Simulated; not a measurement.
Starting geometry of a relaxation of a model of amorphous Zr20O45Nb2, as a machine-learned potential (CHGNet) left it. It is a model cell: composition and starting density were chosen by hand, and all elements were melted together.

```
CELL_PARAMETERS angstrom
      9.53248     0.00000     0.00000
      0.00000     9.53248     0.00000
      0.00000     0.00000     9.53248
ATOMIC_POSITIONS crystal
  Zr 0.96421 0.02555 0.47390
  Zr 0.37250 0.58385 0.58001
  Zr 0.58643 0.93667 0.64862
  Zr 0.93000 0.57383 0.06281
  Zr 0.71915 0.56850 0.68295
  Zr 0.72684 0.90809 0.24298
  Zr 0.61855 0.20074 0.41858
  Zr 0.50708 0.29500 0.75893
  Zr 0.09258 0.94689 0.10880
  Zr 0.27910 0.23681 0.50846
  Zr 0.45580 0.92852 0.01774
  Zr 0.23093 0.90270 0.69041
  Zr 0.01904 0.64881 0.41073
  Zr 0.34250 0.55409 0.94964
  Zr 0.20606 0.20504 0.91471
  Zr 0.85079 0.91473 0.85713
  Zr 0.96631 0.26438 0.24164
  Zr 0.48904 0.29255 0.12921
  Zr 0.82177 0.26432 0.87673
  Zr 0.07566 0.50299 0.74307
  O  0.30324 0.37541 0.80117
  O  0.85959 0.53380 0.85820
  O  0.18858 0.44735 0.55561
  O  0.61327 0.60802 0.49562
  O  0.43163 0.91067 0.79874
  O  0.20172 0.97834 0.47016
  O  0.99442 0.93900 0.67756
  O  0.24716 0.65696 0.75519
  O  0.75580 0.66980 0.20928
  O  0.35713 0.74669 0.02031
  O  0.71347 0.07027 0.77542
  O  0.67139 0.89891 0.02661
  O  0.51268 0.54373 0.77377
  O  0.62430 0.10848 0.21762
  O  0.18651 0.72363 0.51444
  O  0.40605 0.22485 0.33137
  O  0.09347 0.21099 0.41027
  O  0.41794 0.14422 0.96058
  O  0.18054 0.97439 0.91354
  O  0.83788 0.21403 0.41988
  O  0.37577 0.61897 0.35480
  O  0.30008 0.36375 0.06478
  O  0.71273 0.34762 0.69042
  O  0.11607 0.54975 0.96501
  O  0.11563 0.17063 0.11447
  O  0.49903 0.13583 0.59749
  O  0.50498 0.52282 0.10826
  O  0.91170 0.08608 0.96034
  O  0.71994 0.78464 0.73099
  O  0.02971 0.30306 0.80496
  O  0.90042 0.82255 0.40667
  O  0.69273 0.98706 0.45871
  O  0.13970 0.77008 0.25055
  O  0.45036 0.38054 0.55582
  O  0.41607 0.82836 0.54831
  O  0.95065 0.79740 0.01620
  O  0.30512 0.96418 0.19066
  O  0.24336 0.12413 0.69687
  O  0.62097 0.31071 0.94883
  O  0.92776 0.02574 0.24432
  O  0.86964 0.35870 0.07094
  O  0.92607 0.57049 0.59205
  O  0.00259 0.48897 0.26404
  O  0.52342 0.81723 0.26747
  O  0.63036 0.39193 0.29942
  Nb 0.31551 0.82788 0.34940
  Nb 0.58252 0.59053 0.28590
```

These are PBE, scalar-relativistic without spin-orbit coupling (plane waves to 420 eV, PAW) values and carry that method's errors. Sampling: the zone centre alone; Fermi-Dirac width 0.02 eV; no spin polarisation. The cell may change its shape at fixed volume.

Neighbours within Zr-Zr 3.41 Å, Zr-O 2.82 Å, Zr-Nb 3.27 Å, O-O 1.58 Å, O-Nb 2.53 Å, Nb-Nb 3.12 Å count as bonded. Two cations that share two anions don't count as bonded, nor two that share one unless they lie closer than Zr-Zr 3.32 Å, Zr-Nb 3.18 Å, Nb-Nb 3.04 Å.

**Question.** What does the relaxation do?

**Answer.** The energy falls by 11 meV/atom in 13 steps, and the largest force component goes from 0.54 to 0.025 eV/Å. Self-consistency was reached. Stress components of up to 2.8 GPa stay. Mean coordination at one set of cut-offs (metal atoms count anions alone where O, N, F or Cl are present): Zr 6.70 to 6.65, O 3.27 to 3.24, Nb 6.50 to 6.50.

**Question.** Which 12 atoms move most, and how (Å, apart from the cell's own change and a common shift)?

**Answer.** 
```csv
atom,dx,dy,dz
O21,0.33,-0.25,0.00
O31,-0.40,-0.05,-0.09
Zr19,0.14,0.33,0.19
Zr8,0.30,-0.23,-0.05
O26,-0.26,-0.19,-0.10
Zr16,-0.26,0.13,0.05
O48,-0.17,0.12,-0.16
O54,0.25,-0.05,-0.01
O38,0.01,-0.13,0.21
O43,0.19,0.07,0.13
O61,0.03,0.18,0.15
O50,0.15,0.14,0.10
```
